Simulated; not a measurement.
A calculation on InSe (P6₃/mmc, No. 194; start mp-20485; the layered β phase) returned lattice constant a 4.006 Å, lattice parameter c 17.004 Å, equilibrium volume per atom 29.54 Å³/atom.

Which level of theory produced these numbers?
A) PBE
B) PBEsol
C) PBE-D4
D) LDA

B, PBEsol

The others give: PBE-D4 4.029 Å, 16.723 Å, 29.39 Å³/atom; PBE 4.088 Å, 18.522 Å, 33.50 Å³/atom; LDA 3.967 Å, 16.457 Å, 28.03 Å³/atom.

Unless a cell is named, each level is at its own relaxed cell (LDA 28.03, PBE 33.50, PBE-D4 29.39, PBEsol 29.54 Å³/atom).

Caveats: the relaxation could not lower the start's symmetry, so the cell can be a saddle point above a distorted one (PBE-D4, PBE, LDA, PBEsol). The program's density-functional and Hartree–Fock values are scalar-relativistic unless marked +SOC, with PAW data made under PBE.

A start named mp-… is a Materials Project structure.
